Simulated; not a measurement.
A computed series for CoSi: response to strain

The reference is CoSi (space group P2_13, No. 198; non-magnetic).

```yaml
crystal:
  lattice:
    - [4.43111, 0.00000, 0.00000]
    - [0.00000, 4.43111, 0.00000]
    - [0.00000, 0.00000, 4.43111]
  atoms:
    - { symbol: Co, position: [0.14502, 0.14502, 0.14502] }
    - { symbol: Co, position: [0.64502, 0.35498, 0.85498] }
    - { symbol: Co, position: [0.85498, 0.64502, 0.35498] }
    - { symbol: Co, position: [0.35498, 0.85498, 0.64502] }
    - { symbol: Si, position: [0.84316, 0.84316, 0.84316] }
    - { symbol: Si, position: [0.34316, 0.65684, 0.15684] }
    - { symbol: Si, position: [0.15684, 0.34316, 0.65684] }
    - { symbol: Si, position: [0.65684, 0.15684, 0.34316] }
```

Cartesian axes are those of the cell as printed.

Strains are applied to the cell and any free atomic positions relax; under biaxial strain the out-of-plane vector relaxes too.

Computed with PBE, no spin-orbit coupling, earlier PAW set.

Candidates:
(a) tensor shear ε_xz = −2.70 %
(b) tensor shear ε_yz = −2.32 %
(c) biaxial strain −1.04 %, plane normal [111], relaxed out of plane

Notes on the quantities. energy relative to the base: free energy F.

### Question
Order them by energy relative to the base, highest first.

### Answer
(a) tensor shear ε_xz = −2.70 % (+12 meV/atom), (b) tensor shear ε_yz = −2.32 % (+8.8 meV/atom), (c) biaxial strain −1.04 %, plane normal [111], relaxed out of plane (+3.1 meV/atom)

Stability against distortions was not tested. Starting moments died away, wholly or in part, for the base; another magnetic solution may exist. All final runs are without spin polarisation.
